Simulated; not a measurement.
Elastic constant C11 (GPa) of solids drawn from the class of intermetallic compounds, at two levels: LDA (PAW), and PBEsol (plane waves, PAW). For the L1₀ solids, C11 refers to the a axis of the two-atom primitive tetragonal cell, which is the [110] direction of the usual four-atom, fcc-like cell; C11 in the axes of that larger cell is a different number.

| solid | LDA | PBEsol | shift (%) |
|---|---|---|---|
| L1₂ (Cu3Au-type) Ni₃Fe | 350 | 317 | -9.4 |
| L1₂ (Cu3Au-type) Pt₃Ti | 411 | 389 | -5.4 |
| L1₂ (Cu3Au-type) Cu₃Au | 240 | 217 | -9.6 |
| L1₀ (CuAu-type) FePt | 464 | 438 | -5.6 |
| fluorite AuAl₂ | 162 | 154 | -4.9 |
| L1₀ (CuAu-type) TiAl | 209 | 204 | -2.4 |
| L1₂ (Cu3Au-type) Al₃Sc | 201 | 190 | -5.5 |
| CsCl-type PdIn | 172 | 157 | -8.7 |
| fluorite PtAl₂ | 194 | 185 | -4.6 |
| L1₀ (CuAu-type) CuAu | 227 | 207 | -8.8 |

The shifts run from -9.6 % to -2.4 %, with a median of -5.5 %.

Over all 10 rows PBEsol is the larger in 0.

The program's runs of these crystals have no spin polarisation, but for L1₂ (Cu3Au-type) Ni3Fe, L1₀ (CuAu-type) FePt.

Density-functional runs with spin start from parallel moments for L1₂ (Cu3Au-type) Ni3Fe, parallel moments for L1₀ (CuAu-type) FePt.

Spin–orbit coupling is left out, also for the solids with elements from indium on (L1₂ (Cu3Au-type) Pt3Ti, L1₂ (Cu3Au-type) Cu3Au, L1₀ (CuAu-type) FePt, fluorite AuAl2, CsCl-type PdIn, fluorite PtAl2, L1₀ (CuAu-type) CuAu); its size isn't shown.

Each level is taken at its own relaxed cell. The program's density-functional and Hartree–Fock values are scalar-relativistic unless marked +SOC, with PAW data made under PBE.

The program is a quantum-chemistry and plane-wave code.
